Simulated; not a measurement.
Start of a relaxation of a bare wurtzite ZnO nanowire along [0001], 48 atoms a period:

```yaml
crystal:
  lattice:
    - [21.00000, 0.00000, 0.00000]
    - [0.00000, 20.50000, 0.00000]
    - [0.00000, 0.00000, 5.31000]
  atoms:
    - { symbol: Zn, position: [0.26500, 0.45367, 0.00000] }
    - { symbol: O, position: [0.26500, 0.45367, 0.37600] }
    - { symbol: Zn, position: [0.26500, 0.54633, 0.50000] }
    - { symbol: O, position: [0.26500, 0.54633, 0.87600] }
    - { symbol: Zn, position: [0.34333, 0.31468, 0.00000] }
    - { symbol: O, position: [0.34333, 0.31468, 0.37600] }
    - { symbol: Zn, position: [0.34333, 0.40734, 0.50000] }
    - { symbol: O, position: [0.34333, 0.40734, 0.87600] }
    - { symbol: Zn, position: [0.34333, 0.59266, 0.00000] }
    - { symbol: O, position: [0.34333, 0.59266, 0.37600] }
    - { symbol: Zn, position: [0.34333, 0.68532, 0.50000] }
    - { symbol: O, position: [0.34333, 0.68532, 0.87600] }
    - { symbol: Zn, position: [0.42167, 0.26836, 0.50000] }
    - { symbol: O, position: [0.42167, 0.26836, 0.87600] }
    - { symbol: Zn, position: [0.42167, 0.45367, 0.00000] }
    - { symbol: O, position: [0.42167, 0.45367, 0.37600] }
    - { symbol: Zn, position: [0.42167, 0.54633, 0.50000] }
    - { symbol: O, position: [0.42167, 0.54633, 0.87600] }
    - { symbol: Zn, position: [0.42167, 0.73164, 0.00000] }
    - { symbol: O, position: [0.42167, 0.73164, 0.37600] }
    - { symbol: Zn, position: [0.50000, 0.31468, 0.00000] }
    - { symbol: O, position: [0.50000, 0.31468, 0.37600] }
    - { symbol: Zn, position: [0.50000, 0.40734, 0.50000] }
    - { symbol: O, position: [0.50000, 0.40734, 0.87600] }
    - { symbol: Zn, position: [0.50000, 0.59266, 0.00000] }
    - { symbol: O, position: [0.50000, 0.59266, 0.37600] }
    - { symbol: Zn, position: [0.50000, 0.68532, 0.50000] }
    - { symbol: O, position: [0.50000, 0.68532, 0.87600] }
    - { symbol: Zn, position: [0.57833, 0.26836, 0.50000] }
    - { symbol: O, position: [0.57833, 0.26836, 0.87600] }
    - { symbol: Zn, position: [0.57833, 0.45367, 0.00000] }
    - { symbol: O, position: [0.57833, 0.45367, 0.37600] }
    - { symbol: Zn, position: [0.57833, 0.54633, 0.50000] }
    - { symbol: O, position: [0.57833, 0.54633, 0.87600] }
    - { symbol: Zn, position: [0.57833, 0.73164, 0.00000] }
    - { symbol: O, position: [0.57833, 0.73164, 0.37600] }
    - { symbol: Zn, position: [0.65667, 0.31468, 0.00000] }
    - { symbol: O, position: [0.65667, 0.31468, 0.37600] }
    - { symbol: Zn, position: [0.65667, 0.40734, 0.50000] }
    - { symbol: O, position: [0.65667, 0.40734, 0.87600] }
    - { symbol: Zn, position: [0.65667, 0.59266, 0.00000] }
    - { symbol: O, position: [0.65667, 0.59266, 0.37600] }
    - { symbol: Zn, position: [0.65667, 0.68532, 0.50000] }
    - { symbol: O, position: [0.65667, 0.68532, 0.87600] }
    - { symbol: Zn, position: [0.73500, 0.45367, 0.00000] }
    - { symbol: O, position: [0.73500, 0.45367, 0.37600] }
    - { symbol: Zn, position: [0.73500, 0.54633, 0.50000] }
    - { symbol: O, position: [0.73500, 0.54633, 0.87600] }
```

The numbers are results of PBE (plane waves to 420 eV, PAW), not measurements. Mesh 1×1×6. No spin polarisation, so a magnetic state wasn't tested. One-dimensional cell, images about 11 Å apart. An idealised model, cut from the bulk lattice. Fermi–Dirac width 0.02 eV. Atoms and the period are free.

Question: What does it relax into, and how much energy is released?

Answer: The free energy falls by 4.195 eV a period.

```yaml
crystal:
  lattice:
    - [21.00000, 0.00000, 0.00000]
    - [0.00000, 20.50000, 0.00000]
    - [0.00000, 0.00000, 5.40038]
  atoms:
    - { symbol: Zn, position: [0.27894, 0.46444, 0.02515] }
    - { symbol: O, position: [0.26614, 0.45433, 0.36674] }
    - { symbol: Zn, position: [0.27894, 0.53556, 0.52515] }
    - { symbol: O, position: [0.26614, 0.54567, 0.86674] }
    - { symbol: Zn, position: [0.35941, 0.32167, 0.02515] }
    - { symbol: O, position: [0.34446, 0.31537, 0.36674] }
    - { symbol: Zn, position: [0.33792, 0.40414, 0.49489] }
    - { symbol: O, position: [0.34263, 0.40693, 0.86785] }
    - { symbol: Zn, position: [0.33792, 0.59586, 0.99489] }
    - { symbol: O, position: [0.34263, 0.59307, 0.36785] }
    - { symbol: Zn, position: [0.35941, 0.67833, 0.52515] }
    - { symbol: O, position: [0.34446, 0.68463, 0.86674] }
    - { symbol: Zn, position: [0.41953, 0.28611, 0.52516] }
    - { symbol: O, position: [0.42169, 0.26969, 0.86674] }
    - { symbol: Zn, position: [0.42367, 0.45486, 0.99107] }
    - { symbol: O, position: [0.42094, 0.45324, 0.36641] }
    - { symbol: Zn, position: [0.42367, 0.54514, 0.49107] }
    - { symbol: O, position: [0.42094, 0.54676, 0.86641] }
    - { symbol: Zn, position: [0.41953, 0.71389, 0.02516] }
    - { symbol: O, position: [0.42169, 0.73031, 0.36674] }
    - { symbol: Zn, position: [0.50000, 0.30829, 0.99489] }
    - { symbol: O, position: [0.50000, 0.31385, 0.36785] }
    - { symbol: Zn, position: [0.50000, 0.40971, 0.49107] }
    - { symbol: O, position: [0.50000, 0.40648, 0.86641] }
    - { symbol: Zn, position: [0.50000, 0.59029, 0.99107] }
    - { symbol: O, position: [0.50000, 0.59352, 0.36641] }
    - { symbol: Zn, position: [0.50000, 0.69171, 0.49489] }
    - { symbol: O, position: [0.50000, 0.68615, 0.86785] }
    - { symbol: Zn, position: [0.58047, 0.28611, 0.52516] }
    - { symbol: O, position: [0.57831, 0.26969, 0.86674] }
    - { symbol: Zn, position: [0.57633, 0.45486, 0.99107] }
    - { symbol: O, position: [0.57906, 0.45324, 0.36641] }
    - { symbol: Zn, position: [0.57633, 0.54514, 0.49107] }
    - { symbol: O, position: [0.57906, 0.54676, 0.86641] }
    - { symbol: Zn, position: [0.58047, 0.71389, 0.02516] }
    - { symbol: O, position: [0.57831, 0.73031, 0.36674] }
    - { symbol: Zn, position: [0.64059, 0.32167, 0.02515] }
    - { symbol: O, position: [0.65554, 0.31537, 0.36674] }
    - { symbol: Zn, position: [0.66208, 0.40414, 0.49489] }
    - { symbol: O, position: [0.65737, 0.40693, 0.86785] }
    - { symbol: Zn, position: [0.66208, 0.59586, 0.99489] }
    - { symbol: O, position: [0.65737, 0.59307, 0.36785] }
    - { symbol: Zn, position: [0.64059, 0.67833, 0.52515] }
    - { symbol: O, position: [0.65554, 0.68463, 0.86674] }
    - { symbol: Zn, position: [0.72106, 0.46444, 0.02515] }
    - { symbol: O, position: [0.73386, 0.45433, 0.36674] }
    - { symbol: Zn, position: [0.72106, 0.53556, 0.52515] }
    - { symbol: O, position: [0.73386, 0.54567, 0.86674] }
```
